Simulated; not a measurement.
Input for (Mg,Be)3N2 alloy cell Be3Mg3N4 (antibixbyite start):

Input:
```yaml
crystal:
  lattice:
    - [-4.677751968, 4.699387915, 4.644050884]
    - [4.623367385, -4.689277419, 4.579670183]
    - [4.621686582, 4.633384584, -4.633918836]
  atoms:
    - { symbol: Mg, position: [0.470826712, 0.775506404, 0.003048245] }
    - { symbol: Mg, position: [0.513047968, 0.234288373, 0.955684618] }
    - { symbol: Mg, position: [0.248697739, 0.506647181, 0.508234911] }
    - { symbol: Mg, position: [0.765075922, 0.548539633, 0.524253324] }
    - { symbol: Mg, position: [0.031197665, 0.040382032, 0.269655724] }
    - { symbol: Mg, position: [0.981226161, 0.99143947, 0.725161427] }
    - { symbol: Be, position: [0.21947871, 0.714948028, 0.183932175] }
    - { symbol: Be, position: [0.765785352, 0.238657586, 0.768255341] }
    - { symbol: Be, position: [-0.020518399, 0.436236976, 0.718310238] }
    - { symbol: Be, position: [0.971287798, 0.501363877, 0.1706043] }
    - { symbol: Mg, position: [0.47752978, 0.191966089, 0.450082648] }
    - { symbol: Be, position: [0.569583462, 0.823277148, 0.58888487] }
    - { symbol: Be, position: [0.251905066, 0.035550807, 0.033233368] }
    - { symbol: Be, position: [0.772109458, 1.001259717, 0.934861138] }
    - { symbol: Be, position: [0.234803411, 0.324915639, 0.760432324] }
    - { symbol: Mg, position: [0.758942463, 0.708637866, 0.232882534] }
    - { symbol: Be, position: [0.684691066, -0.043989535, 0.433981748] }
    - { symbol: Mg, position: [0.260472166, 0.917354281, 0.53403921] }
    - { symbol: Mg, position: [0.414164496, 0.470570708, 0.209411149] }
    - { symbol: Mg, position: [0.57321102, 0.52852006, 0.78486353] }
    - { symbol: Be, position: [0.036803761, 0.284217292, 0.018222802] }
    - { symbol: Be, position: [0.975638094, 0.68157069, 0.970000613] }
    - { symbol: Mg, position: [0.778579582, 0.238959952, 0.277911854] }
    - { symbol: Be, position: [0.161481436, 0.748512166, 0.765445121] }
    - { symbol: N, position: [0.469721813, 0.489636633, -0.021568205] }
    - { symbol: N, position: [0.016899961, 0.515598018, 0.55829178] }
    - { symbol: N, position: [0.023270846, 0.060986087, 0.016954203] }
    - { symbol: N, position: [0.552329585, 0.010580363, 0.545914677] }
    - { symbol: N, position: [0.697226395, 0.754416726, 0.473826624] }
    - { symbol: N, position: [0.28157962, 0.258169888, 0.555972978] }
    - { symbol: N, position: [0.791757916, 0.24976243, 0.006595496] }
    - { symbol: N, position: [0.2133976, 0.77784655, 1.00333302] }
    - { symbol: N, position: [0.547362957, 0.774927002, 0.767242819] }
    - { symbol: N, position: [0.506525455, 0.258494162, 0.233375404] }
    - { symbol: N, position: [0.012619983, 0.736656071, 0.209446946] }
    - { symbol: N, position: [1.017919927, 0.275095349, 0.78612431] }
    - { symbol: N, position: [0.784518236, 0.461897556, 0.752041977] }
    - { symbol: N, position: [0.202326042, 0.529229651, 0.238947008] }
    - { symbol: N, position: [0.234047737, -0.028606407, 0.78675469] }
    - { symbol: N, position: [0.752475143, 0.975977496, 0.265353023] }
basis:
  ecutwfc: 420
  ecutrho_ratio: 4
  xc_grid: 2
kpoints:
  mp_grid: { grid: [3, 3, 3] }
  band_path: { path: [VBM, CBM], npoints: 4 }
hamiltonian:
  xc: pbe
  dispersion: none
  pseudopotentials: { kind: paw }
scf:
  n_extra_bands: 18
  occupations: { method: fermi_dirac, width: 0.01 }
output:
  forces: true
  stress: true
  eigenstates:
    kpoints:
      - [0.0, 0.0, 0.0]
      - [-0.5, 0.0, 0.0]
      - [0.0, -0.5, 0.0]
      - [0.0, 0.0, -0.5]
    e_range: [-4.0, 6.0]
    localisation: true
relax:
  f_tol: 0.03
  max_steps: 90
  cell: { stress_tol: 0.15 }
```

Calculation: PBE (plane waves to 420 eV, PAW). Spin–orbit coupling is left out. Its k-point mesh 3×3×3, Fermi–Dirac width 0.01 eV.

Task: Write the closing report of this run, without the band table and long remarks, to eight decimals at most.

Result: 
```
SCF converged after 5 iterations
Free energy (F): -30373.692246 eV
Harris-Foulkes:  -30373.692246 eV  (|F-HF|=1.78e-10)
Internal energy: -30373.692246 eV  (E = F + TS)
E sigma→0 (E₀):  -30373.692246 eV
Fermi energy:    8.151109 eV
--- Per-component energies (eV) ---
  E_band       = -3766.156236
  E_kinetic    = 3278.967463
  E_local      = -22574.397050  (includes V_loc(G=0)·N_el)
  E_nonlocal   = 1921.467605
  E_hartree    = 8093.327757
  E_xc         = -1566.396017
  E_vxc        = -1946.907831  (∫ρ·V_xc dr)
  E_paw        = -6246.964620  (= ΣΔE_a)
  E_vpaw       = -631.942515  (= ΣTr[D̂ρ^β])
  E_aug_tail   = 0.001536  (compensation charges beyond the density's cutoff)
  E_ewald      = -13279.698919
  E_smearing   = 0.000000  (= −TS)
  E_closure    = 0.000000  (closes the sum)
  Σ components = -30373.692246   (vs F -30373.692246, Δ=0.00e0)
--- Forces (eV/Å), atoms counted from 1 ---
  atom   1  Mg     0.02246167     0.00487598    -0.00288117
  atom   2  Mg     0.00030722    -0.00899008    -0.01068971
  atom   3  Mg    -0.00121649    -0.00168916     0.00598885
  atom   4  Mg     0.00302717    -0.00425133    -0.00230140
  atom   5  Mg    -0.00806143    -0.00428288     0.00291772
  atom   6  Mg    -0.00212123    -0.00364008    -0.00802797
  atom   7  Be    -0.01593132    -0.00487586     0.00019713
  atom   8  Be    -0.00157881    -0.00166256     0.02357422
  atom   9  Be     0.00082756    -0.00247727     0.00580653
  atom  10  Be    -0.00026713     0.00597311     0.02607519
  atom  11  Mg    -0.00173794    -0.01241734     0.00106355
  atom  12  Be    -0.00742624     0.00938895    -0.01597102
  atom  13  Be     0.00709477    -0.01309374    -0.00474545
  atom  14  Be    -0.00896760     0.00680289    -0.01121892
  atom  15  Be     0.00507106     0.01524697    -0.01186502
  atom  16  Mg     0.00727409     0.00770909    -0.00230870
  atom  17  Be    -0.00968474     0.01289684     0.00873817
  atom  18  Mg    -0.01623908    -0.01065721    -0.00150169
  atom  19  Mg     0.00705771     0.00624419    -0.00037894
  atom  20  Mg     0.00124758     0.00426035    -0.00092754
  atom  21  Be     0.01430509     0.02417632     0.01587465
  atom  22  Be     0.00042769     0.02355366     0.00243138
  atom  23  Mg    -0.00256021     0.00926399    -0.01256658
  atom  24  Be    -0.00499322     0.01872067    -0.00823974
  atom  25  N     -0.00234505    -0.00704153     0.00470501
  atom  26  N     -0.00150974     0.00241334    -0.00814214
  atom  27  N      0.01659974    -0.01448798    -0.00703760
  atom  28  N     -0.00423458    -0.00769165     0.00970089
  atom  29  N      0.00770411    -0.00885950     0.00613129
  atom  30  N     -0.00315920    -0.01401335     0.01451845
  atom  31  N     -0.01660186    -0.00137556     0.00559602
  atom  32  N     -0.00559756    -0.01408199    -0.01201366
  atom  33  N      0.00182101    -0.00969204    -0.00409914
  atom  34  N     -0.00659853     0.00639694     0.00586024
  atom  35  N      0.01517515    -0.00003795    -0.00477255
  atom  36  N      0.00452450    -0.00875909    -0.00892300
  atom  37  N     -0.00519766    -0.00963333    -0.01819195
  atom  38  N      0.00066798     0.00602421     0.00074485
  atom  39  N     -0.00099348     0.00106388     0.01486222
  atom  40  N      0.01143106    -0.00129277     0.00201277
  max |Σ_I F_I| component: 7.15e-6 eV/Å
--- Stress (GPa, compression-positive) ---
        0.048672      -0.005928      -0.009147
       -0.005936       0.051497      -0.013097
       -0.009154      -0.013068       0.023669
  P = ⅓ Tr σ = 0.0413 GPa (0.413 kbar)
--- Relaxed structure (6 steps of the walk, 5 accepted, 1 SCFs on fresh bases) ---
  F+E_penalty+E_count = -30373.69224555 eV   max|allowed force component| = 2.608e-2 eV/Å   (the final SCF, on the basis selected at the relaxed cell)
  cell:  # Å, volume = 396.9097 Å³
    - [-4.65696134, 4.71595344, 4.60938117]
    - [4.62472955, -4.71566743, 4.57752879]
    - [4.59649471, 4.65507738, -4.60943274]
  atoms:
    - { symbol: Mg, position: [0.47223467, 0.77283956, 0.00272402] }
    - { symbol: Mg, position: [0.51544041, 0.23880891, 0.96190917] }
    - { symbol: Mg, position: [0.24771728, 0.50413674, 0.50858069] }
    - { symbol: Mg, position: [0.76282736, 0.55032018, 0.52451203] }
    - { symbol: Mg, position: [0.03230284, 0.04264243, 0.26970395] }
    - { symbol: Mg, position: [0.98182053, 0.99304757, 0.72814329] }
    - { symbol: Be, position: [0.23134563, 0.72616335, 0.19736471] }
    - { symbol: Be, position: [0.75849901, 0.23608727, 0.76564142] }
    - { symbol: Be, position: [-0.02315334, 0.43397500, 0.71552619] }
    - { symbol: Be, position: [0.97864064, 0.50252838, 0.17685976] }
    - { symbol: Mg, position: [0.47782941, 0.19311617, 0.44980020] }
    - { symbol: Be, position: [0.56712055, 0.82028802, 0.58324966] }
    - { symbol: Be, position: [0.25300797, 0.03275092, 0.03217901] }
    - { symbol: Be, position: [0.77033559, 0.99731501, 0.93924821] }
    - { symbol: Be, position: [0.23862199, 0.32421408, 0.76162905] }
    - { symbol: Mg, position: [0.75772638, 0.71045036, 0.23071888] }
    - { symbol: Be, position: [0.69066571, -0.04204879, 0.43341977] }
    - { symbol: Mg, position: [0.25537046, 0.92630667, 0.53734928] }
    - { symbol: Mg, position: [0.41640242, 0.47134913, 0.21044142] }
    - { symbol: Mg, position: [0.57042744, 0.52396883, 0.78359887] }
    - { symbol: Be, position: [0.03200229, 0.28117543, 0.01825553] }
    - { symbol: Be, position: [0.97723260, 0.67757094, 0.97001018] }
    - { symbol: Mg, position: [0.77700934, 0.23868639, 0.28036461] }
    - { symbol: Be, position: [0.16255027, 0.75030194, 0.76322717] }
    - { symbol: N, position: [0.46985469, 0.49015148, -0.02030792] }
    - { symbol: N, position: [0.01562585, 0.51786015, 0.55631398] }
    - { symbol: N, position: [0.01976231, 0.05769531, 0.01555800] }
    - { symbol: N, position: [0.54008673, 0.00145598, 0.53479353] }
    - { symbol: N, position: [0.70157354, 0.75943189, 0.47371755] }
    - { symbol: N, position: [0.28054565, 0.25775349, 0.55214926] }
    - { symbol: N, position: [0.79223356, 0.25038579, 0.00665530] }
    - { symbol: N, position: [0.21394528, 0.77676592, 1.00334400] }
    - { symbol: N, position: [0.54557035, 0.76967894, 0.76262215] }
    - { symbol: N, position: [0.51021778, 0.26245900, 0.23656649] }
    - { symbol: N, position: [0.01612711, 0.73814375, 0.21349951] }
    - { symbol: N, position: [1.01450449, 0.27121917, 0.77997321] }
    - { symbol: N, position: [0.78319294, 0.46049654, 0.74981471] }
    - { symbol: N, position: [0.20392369, 0.52857002, 0.24096702] }
    - { symbol: N, position: [0.23543589, -0.02415260, 0.79028916] }
    - { symbol: N, position: [0.75342281, 0.97609070, 0.25958697] }
```

Cost: very roughly 18 core-minutes.
